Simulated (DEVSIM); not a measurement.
Structure: Ti/ZrO2/n-Si capacitor, at 300 K.

```
layer (left to right)  material  thickness (nm)  Nd (cm⁻³)
---------------------  --------  --------------  ---------
1                          ZrO2            8.70          -
2                            Si            4500     1.6e16
```

Metal gate on the left, work function 4.33 eV. Fixed charge at the semiconductor interface -2.8e10 cm⁻² (in units of +e); no interface traps.

Constants are typed, rounded textbook-type inputs, not results; the design itself was drawn at random and stands for no fabricated device. Values at 300 K.

```
parameter      ZrO2       Si
-------------  ----  -------
gap (eV)        5.7    1.124
affinity (eV)   2.6     4.05
permittivity     25     11.7
Nc (cm⁻³)         -  2.86e19
Nv (cm⁻³)         -   3.1e19
```

DEVSIM, 1D Poisson equation in equilibrium, Boltzmann statistics, complete ionisation; no quantum confinement or tunnelling. Metal contacts follow the ideal Schottky-Mott rule: no Fermi-level pinning, no interface dipoles.

Task: Tabulate band edges, carrier densities and field at -0.4 V on the gate.

Result: Energies count from the Fermi level of the right contact; mesh points crowd at the junctions.

```json
[
 {"x (μm)": "0.000", "Ec (eV)": "2.130", "Ev (eV)": "-3.570", "n (cm⁻³)": "< 1e2", "p (cm⁻³)": "< 1e2", "field (V/cm)": "-20000"},
 {"x (μm)": "0.001293", "Ec (eV)": "2.127", "Ev (eV)": "-3.573", "n (cm⁻³)": "< 1e2", "p (cm⁻³)": "< 1e2", "field (V/cm)": "-20000"},
 {"x (μm)": "0.003631", "Ec (eV)": "2.123", "Ev (eV)": "-3.577", "n (cm⁻³)": "< 1e2", "p (cm⁻³)": "< 1e2", "field (V/cm)": "-20000"},
 {"x (μm)": "0.006577", "Ec (eV)": "2.117", "Ev (eV)": "-3.583", "n (cm⁻³)": "< 1e2", "p (cm⁻³)": "< 1e2", "field (V/cm)": "-20000"},
 {"x (μm)": "0.008610", "Ec (eV)": "2.113", "Ev (eV)": "-3.587", "n (cm⁻³)": "< 1e2", "p (cm⁻³)": "< 1e2", "field (V/cm)": "-20000"},
 {"x (μm)": "0.009904", "Ec (eV)": "0.657", "Ev (eV)": "-0.467", "n (cm⁻³)": "2.6e8", "p (cm⁻³)": "4.4e11", "field (V/cm)": "-47000"},
 {"x (μm)": "0.01287", "Ec (eV)": "0.643", "Ev (eV)": "-0.481", "n (cm⁻³)": "4.5e8", "p (cm⁻³)": "2.6e11", "field (V/cm)": "-46000"},
 {"x (μm)": "0.02331", "Ec (eV)": "0.597", "Ev (eV)": "-0.527", "n (cm⁻³)": "2.7e9", "p (cm⁻³)": "4.3e10", "field (V/cm)": "-43000"},
 {"x (μm)": "0.04433", "Ec (eV)": "0.512", "Ev (eV)": "-0.612", "n (cm⁻³)": "7.3e10", "p (cm⁻³)": "1.6e9", "field (V/cm)": "-38000"},
 {"x (μm)": "0.09050", "Ec (eV)": "0.362", "Ev (eV)": "-0.762", "n (cm⁻³)": "2.3e13", "p (cm⁻³)": "5000000", "field (V/cm)": "-27000"},
 {"x (μm)": "0.1946", "Ec (eV)": "0.211", "Ev (eV)": "-0.913", "n (cm⁻³)": "8.3e15", "p (cm⁻³)": "14000", "field (V/cm)": "-4800"},
 {"x (μm)": "0.5608", "Ec (eV)": "0.194", "Ev (eV)": "-0.930", "n (cm⁻³)": "1.6e16", "p (cm⁻³)": "7300", "field (V/cm)": "≈ 0"},
 {"x (μm)": "1.255", "Ec (eV)": "0.194", "Ev (eV)": "-0.930", "n (cm⁻³)": "1.6e16", "p (cm⁻³)": "7300", "field (V/cm)": "≈ 0"},
 {"x (μm)": "2.673", "Ec (eV)": "0.194", "Ev (eV)": "-0.930", "n (cm⁻³)": "1.6e16", "p (cm⁻³)": "7300", "field (V/cm)": "≈ 0"},
 {"x (μm)": "3.909", "Ec (eV)": "0.194", "Ev (eV)": "-0.930", "n (cm⁻³)": "1.6e16", "p (cm⁻³)": "7300", "field (V/cm)": "≈ 0"},
 {"x (μm)": "4.244", "Ec (eV)": "0.194", "Ev (eV)": "-0.930", "n (cm⁻³)": "1.6e16", "p (cm⁻³)": "7300", "field (V/cm)": "≈ 0"},
 {"x (μm)": "4.392", "Ec (eV)": "0.194", "Ev (eV)": "-0.930", "n (cm⁻³)": "1.6e16", "p (cm⁻³)": "7300", "field (V/cm)": "≈ 0"},
 {"x (μm)": "4.457", "Ec (eV)": "0.194", "Ev (eV)": "-0.930", "n (cm⁻³)": "1.6e16", "p (cm⁻³)": "7300", "field (V/cm)": "≈ 0"},
 {"x (μm)": "4.492", "Ec (eV)": "0.194", "Ev (eV)": "-0.930", "n (cm⁻³)": "1.6e16", "p (cm⁻³)": "7300", "field (V/cm)": "≈ 0"},
 {"x (μm)": "4.502", "Ec (eV)": "0.194", "Ev (eV)": "-0.930", "n (cm⁻³)": "1.6e16", "p (cm⁻³)": "7300", "field (V/cm)": "≈ 0"},
 {"x (μm)": "4.506", "Ec (eV)": "0.194", "Ev (eV)": "-0.930", "n (cm⁻³)": "1.6e16", "p (cm⁻³)": "7300", "field (V/cm)": "≈ 0"},
 {"x (μm)": "4.509", "Ec (eV)": "0.194", "Ev (eV)": "-0.930", "n (cm⁻³)": "1.6e16", "p (cm⁻³)": "7300", "field (V/cm)": "≈ 0"}
]
```
